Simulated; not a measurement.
Output of an unnamed-code run (abridged):

```
WARN output.stress: scf.convergence.dr2_threshold = 1e-7 eV (the SCF's general default) is looser than the 3e-10 eV advised for a printed stress (1e-10 eV for …
WARN output.stress: scf.exx.energy_threshold = 1e-6 eV is looser than the 3e-8 eV advised for a stress under a hybrid functional (1e-8 eV for each atom of the …
WARN dft: RAYON_NUM_THREADS=1 ignored (pool sized by the plan → 1); use --threads N
Pseudopotentials: kind: paw
Pseudopotential: Pb, paw, valence charge 14
Pseudopotential: F, paw, valence charge 7
Crystal: 3 atoms, lattice volume = 51.761 Å³
Basis set: ecut = 420 eV, 965 PW (Γ), exchange–correlation on 60×60×60 points (8 copies of the dense FFT grid, shifted against one another)
Bands: 18, of which v1, the nominal top of the filled ones, is band 14 counted from 1 (13 counted from 0)
Symmetry: 1 space group operations
Space group: P1 (ITA 1), of the structure as read, at distance tolerance 3.7e-5 Å
k-points: 63 of 125 (time reversal used)
PAW frozen core: Pb, regenerated for the run's functional, and the local potential with it
PAW frozen core: F, regenerated for the run's functional, and the local potential with it
Initial density: superposition of atomic densities (neutral atoms: chi_scale 0, normalization atom), corrected by the library's trained network
Initial wavefunctions: pseudopotential atomic-orbital guess
Eigensolver: davidson
Functional: x = pbe(κ = 0.804, μ = 0.2195149727645171), c = pbe(β = 0.06672455060314922), warm-up for x = pbe(κ = 0.804, μ = 0.2195149727645171) + 0.25 (exact − pbe) at short range (hse, ω = 0.20786987370883472 Å⁻¹), c = pbe(β = [...]
   [... inner SCF lines left out ...]
SCF 1 stopped early in 2 iterations: F = -13524.667299 eV  dr2 = 4.34e-5
Functional: x = pbe(κ = 0.804, μ = 0.2195149727645171) + 0.25 (exact − pbe) at short range (hse, ω = 0.20786987370883472 Å⁻¹), c = pbe(β = 0.06672455060314922); HSE06 as pw.x's `hse` composes it (authors' and Libxc's form: `xc: wpbeh`)
Exchange kernel: α = 0.2500, screened, ω = 0.2079 Å⁻¹, Wigner–Seitz truncation, v(0) = 1045.1613 eV·Å³, q-mesh 5×5×5, nearest image of the exchange supercell L = 20.92 Å, pair-density grid 18×18×18, without the augmentation charges, whose exchange [...]
SCF 2 stopped early in 7 iterations: F = -13527.704019 eV  dr2 = 1.37e-6
hybrid outer 1: dexx = +9.905e-3 eV, tail = 2.04e-5 eV
Exchange kernel: α = 0.2500, screened, ω = 0.2079 Å⁻¹, Wigner–Seitz truncation, v(0) = 1045.1613 eV·Å³, q-mesh 5×5×5, nearest image of the exchange supercell L = 20.92 Å, pair-density grid 18×18×18, without the augmentation charges, whose exchange [...]
SCF 3 converged in 5 iterations: F = -13527.704006 eV  dr2 = 3.03e-9
hybrid outer 2: dexx = +2.158e-7 eV, tail = 1.30e-8 eV, Δε = 3.07e-3 eV (about 9.54e-5 eV left of the loop's levels), ΔF = 2.32e-3 eV/Å (tail 3.80e-4)
hybrid SCF converged: 2 outer / 12 inner (+2 warm-up), last move |dexx| = 2.16e-7 eV, tail = 1.30e-8 eV
Stability not checked (fock_operator)
Free energy (F): -13527.704006 eV
Frozen-core exchange: fock
Harris-Foulkes:  -13527.704006 eV  (|F-HF|=2.87e-9)
Internal energy: -13527.704006 eV  (E = F + TS)
E sigma→0 (E₀):  -13527.704006 eV
Fermi energy:    7.089487 eV
--- Per-component energies (eV) ---
  E_band       = -175.233436
  E_kinetic    = 702.542102
  E_local      = -2256.306554  (includes V_loc(G=0)·N_el)
  E_nonlocal   = 494.291679
  E_hartree    = 871.564141
  E_xc         = -304.630511
  E_vxc        = -269.338990  (∫ρ·V_xc dr)
  E_exx        = -84.539485  (= α·E_x^exact, valence–valence)
  E_paw        = -10799.709869  (= ΣΔE_a)
  E_vpaw       = -420.477594  (= ΣTr[D̂ρ^β])
  E_aug_tail   = 0.004106  (compensation charges beyond the density's cutoff)
  E_ewald      = -2151.190133
  E_core_change = 0.270516  (= ΣΔE_core)
  E_smearing   = -0.000000  (= −TS)
  E_closure    = 0.000003  (closes the sum)
  Σ components = -13527.704006   (vs F -13527.704006, Δ=-1.82e-12)
--- Forces (eV/Å), atoms counted from 1 ---
  atom   1  Pb     0.11487594     0.01822841    -0.02320313
  atom   2  F      0.17706672     0.00451137     0.13175618
  atom   3  F     -0.29196275    -0.02275066    -0.10854407
  max |Σ_I F_I| component: 2.01e-5 eV/Å
--- Stress (GPa, compression-positive) ---
        1.829926      -0.407226      -0.084827
       -0.407226       1.648650      -0.870624
       -0.084827      -0.870624       1.677385
  P = ⅓ Tr σ = 1.7187 GPa (17.187 kbar)
  The stress holds the Pulay correction. Without it, at fixed plane waves, as pw.x and ABINIT print it: P = 1.4942 GPa
--- Band table (eV; the first three rows and the last of 63) ---
  k-point 0: bands = ["-19.2009", "-18.5545", "-11.4591", "-11.4546", "-11.4473", "-11.3690", "-11.3657", "-0.3066", "0.9533", "0.9780", "0.9901", "1.4417", "1.5514", "1.6090", "12.2464", "12.3993", "12.6076", "16.1395"]
  k-point 1: bands = ["-19.1245", "-18.6223", "-11.4441", "-11.4419", "-11.3760", "-11.3653", "-11.3559", "-1.2275", "0.7716", "0.8677", "0.9580", "1.4754", "1.5064", "2.7095", "11.3384", "12.5471", "12.8882", "18.0318"]
  k-point 2: bands = ["-18.9553", "-18.7730", "-11.4346", "-11.4307", "-11.3557", "-11.3424", "-11.2429", "-2.0659", "0.5484", "0.6766", "0.9396", "1.3284", "1.4523", "3.9434", "10.5660", "13.0072", "13.5309", "18.8241"]
  k-point 62: bands = ["-18.8965", "-18.8228", "-11.4071", "-11.3927", "-11.3516", "-11.3431", "-11.2519", "-2.2951", "0.2176", "0.4122", "1.0478", "1.5697", "1.7754", "4.0526", "10.8515", "12.1825", "13.7730", "16.8308"]
```

The structure:

```
CELL_PARAMETERS angstrom
      0.00000     2.95795     2.95795
      2.95795     0.00000     2.95795
      2.95795     2.95795     0.00000
ATOMIC_POSITIONS crystal
  Pb 0.00920 0.99356 0.98569
  F  0.74841 0.74019 0.75217
  F  0.24239 0.26626 0.26214
```

**Question.** What input produced this log?

**Answer.** Other spellings and defaults could give the same log, and not every line can be read from it. The input that was run (DFT, HSE06, plane waves, default PAW files made with PBE):

Unnamed-code input:
```yaml
# PbF2
crystal:
  lattice:
    - [0.00000000, 2.95795000, 2.95795000]
    - [2.95795000, 0.00000000, 2.95795000]
    - [2.95795000, 2.95795000, 0.00000000]
  atoms:
    - { symbol: Pb, position_ang: [-0.06137746, -0.01511512, 0.00815211] }
    - { symbol: F, position_ang: [4.41432035, 4.43865244, 4.40319845] }
    - { symbol: F, position_ang: [1.56295712, 1.49236268, 1.50454944] }
basis:
  ecutwfc: 420.0 eV
kpoints:
  mp_grid:
    grid: [5, 5, 5]
hamiltonian:
  xc: hse06
  pseudopotentials:
    kind: paw
scf:
  occupations:
    method: fermi_dirac
    width: 0.01 eV
output:
  forces: true
  eigenvalues: true
  stress: true
```

The starting cell comes from a database of computed structures (which also holds hypothetical and non-ambient phases and stackings), without a prior relaxation at this level. Its atoms were displaced at random from the sites of space group no. 225. Spin-orbit coupling is off. The unnamed code's pressure includes its estimate of the finite-basis (Pulay) stress. Another mesh or the band path of this cell gives a smaller gap, so this value is not converged in the mesh.

The unnamed code is a quantum-chemistry and plane-wave program.
